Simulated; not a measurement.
A computed series for CsPbBr3: response to strain

The parent structure is CsPbBr$_{3}$ in the cubic perovskite structure (space group Pm-3m, No. 221).

```
CsPbBr3
1.0
    5.77022     0.00000     0.00000
    0.00000     5.77022     0.00000
    0.00000     0.00000     5.77022
Cs Pb Br
1 1 3
Direct
  0.00000   0.00000   0.00000
  0.50000   0.50000   0.50000
  0.50000   0.00000   0.50000
  0.00000   0.50000   0.50000
  0.50000   0.50000   0.00000
```

Cartesian axes are those of the cell as printed.

Strains are applied to the cell and any free atomic positions relax.

The values are results of LDA, no spin-orbit coupling, not measurements.

Candidates:
(a) uniaxial strain ε_zz = −3.00 %
(b) uniaxial strain ε_zz = −0.60 %
(c) uniaxial strain ε_zz = −1.80 %

Notes on the quantities. energy relative to the base: free energy F.

Problem. Order them by energy relative to the base, highest first.

Solution. (a) uniaxial strain ε_zz = −3.00 % (+7.6 meV/atom), (c) uniaxial strain ε_zz = −1.80 % (+2.6 meV/atom), (b) uniaxial strain ε_zz = −0.60 % (+0.3 meV/atom)

Stability against distortions was not tested. Many cubic perovskites are stable only at high temperature; tilts and polar distortions were not tested. This is not the structure that CsPbBr3 has at room temperature and ambient pressure.
